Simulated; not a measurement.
## Computed paths: O vacancy in theta Al2O3, charge state +2

Defect migration in theta Al2O3: O vacancy, charge state +2. Method: PBE, PAW (plane waves to 420 eV).

Settings: 120 host sites, the relaxed PBE lattice, the Γ point alone, smearing 0.01 eV, spin-restricted, no image-charge correction. Energies are static. The host's phase is taken as given; its stability against other phases was not computed. The charge state is imposed; whether it is stable for some Fermi level was not computed. Forms of the defect that were not tried may lie lower.

Barriers: single points on a 2×2×2 k-point mesh shifted by half a step at the bands' geometries (they differ from the bands' own by up to 0.05 eV, and are uncertain by about as much).

| Route | Start site over the lowest site run (eV) | Hop (Å) | Forward barrier (eV) | Backward barrier (eV) | Neighbours at the start | Neighbours at the saddle | Saddle order | Forward, on the band's own sampling (eV) |
|---|---|---|---|---|---|---|---|---|
| a nearby O atom hops onto the vacant site (strongly reconstructed ends) | 0.06 | 2.39 | 1.65 | 1.65 | Al at 1.87, Al at 1.94, Al at 2.00, Al at 2.08 Å | 2 Al at 1.70 Å | not checked, on a symmetry element | 1.60 |
| a nearby O atom hops onto the vacant site (strongly reconstructed ends) | 0.00 | 2.89 | 1.93 | 1.93 | Al at 1.78, Al at 1.85, Al at 1.88 Å | Al at 1.78, Al at 1.79 Å | not checked | 1.91 |
| a nearby O atom hops onto the vacant site (strongly reconstructed ends) | 0.00 | 2.31 | 1.93 | 1.87 | Al at 1.86, 2 Al at 1.95, Al at 2.07 Å | 2 Al at 1.69 Å | not checked, on a symmetry element | 1.89 |
| a nearby O atom hops onto the vacant site (strongly reconstructed ends) | 0.00 | 2.64 | 2.19 | 2.13 | Al at 1.83, Al at 1.91, Al at 2.00, Al at 2.15 Å | Al at 1.80, Al at 1.91 Å | not checked | 2.17 |
| a nearby O atom hops onto the vacant site (strongly reconstructed ends) | 0.00 | 2.58 | 2.50 | 1.62 | Al at 1.78, Al at 1.80, Al at 1.85 Å | Al at 1.75, Al at 1.79 Å | not checked | 2.49 |

Paths come from nudged elastic bands with a climbing image. Of the routes that converged and passed our checks, the lowest saddle point lies 1.71 eV above the lowest of the sites run (a nearby O atom hops onto the vacant site (strongly reconstructed ends)); other sites, such as split forms, and other routes may lie lower. A band can be held on a symmetry element, so unchecked saddle points there may be too high. A further band (a nearby O atom hops onto the vacant site, 2.90 Å) gave 1.80 eV forward on its own sampling, 1.80 eV above the lowest site run, but a shoulder points to a second hump between its images, so it is not taken as a result.

The whole set of runs took about 5 core-hours (a rough figure).
